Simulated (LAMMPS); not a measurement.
MD from the crystal across the composition of ZrO2 (fluorite) with a share x of Zr sites Gd and one O vacancy for every two Gd; all at 1200 K and zero pressure.

All values are model results, not measurements: classical MD, Buckingham potential of Lewis and Catlow, J. Phys. C 18, 1149 (1985), first set, used with rigid ions (no shells), PPPM sums, short-range terms cut at 10 Å, modified for these runs by an r^-4 repulsive force inside the short-range force's maximum, run in LAMMPS.

```tsv
x	volume	state	enthalpy	T (K)
0.08	11.621 ± 0.002 Å³/atom	cation lattice of fluorite kept, with slow or partial motion within 100 ps	-35.9378 ± 0.0009 eV/atom	1200
0.16	11.946 ± 0.002 Å³/atom	crystal in place, with slow hops of O within 100 ps	-35.220 ± 0.001 eV/atom	1200
0.3	12.570 ± 0.001 Å³/atom	crystal with O moved off the starting sites; no diffusion seen in 100 ps	-33.8923 ± 0.0008 eV/atom	1200
```

Caution: the potential ionic pair potential lewis1985a is fitted to static crystal properties with a polarisable anion, which is rigid here.

Caution: the random arrangement on this lattice is imposed, and need not be a phase that exists in equilibrium.

Caution (row 0.3): a run this short can hold a crystal over, or a liquid under, the potential's own melting point, which these runs don't give.

States go by the mean squared displacement: a species diffuses where it passes 1.5 Å², still rises and gives D over 1e-6 cm²/s; a crystal has left its structure where atoms lie 0.35 Å off their sites on average or a cubic box changes its shape by 3 %, or the axial ratios of another lie 8 % off the starting cell's, which the potential's own relaxation can also do.

Enthalpies count from separated ions, so their rise with x mostly reflects Gd³⁺ in place of Zr⁴⁺ and the missing O, and says nothing on stability.

Errors shown are sampling errors alone.
